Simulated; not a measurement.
Adsorption energy and surface dipole of NH3 on the 1x1 (0001) surface of hexagonal WC (cut with top plane W), one in a 2x2 cell, started at the site 'top W', worked from the runs' numbers; total energies count from the potentials' own zero.

These are r2SCAN, at the PBE geometry (plane waves to 500 eV, PAW) values and carry that method's errors.

Slab: 32 atoms, 8.4 Å thick at the start under the adsorbate (thin: gaps and levels are the slab's own); k 6x6x1, smearing 0.1 eV, dipole-corrected; single point; on the structure that PBE left under its start's symmetry; no spin, no spin-orbit, no U, no dispersion correction. At the end it is bonded to W. In PBE it is, or lies within 0.03 eV of, the lowest of the starts that converged; the order may differ at this level.

```csv
quantity,value
slab with the adsorbate,-169802.327 eV
"clean slab, same cell and mesh",-169367.658 eV
"reference, NH3(g)",-433.649 eV
area of the cell,29.58 Å²
change of the step from the bottom to the top vacuum level,-2.326 eV
```

Question: What is the adsorption energy against this reference?

Answer: E(slab + adsorbate) − E(slab) − E(reference) = -1.02 eV, so in this state the adsorbate is more stable than in the reference, at a coverage of 3.38 a nm².

Question: What dipole does adsorption add to the slab along the outward normal (Helmholtz relation, ε₀ = 0.005526 e/(V·Å))?

Answer: p = −ε₀·A·ΔV = 0.380 e·Å = 1.83 D; its positive end points to the vacuum, which lowers the vacuum level.
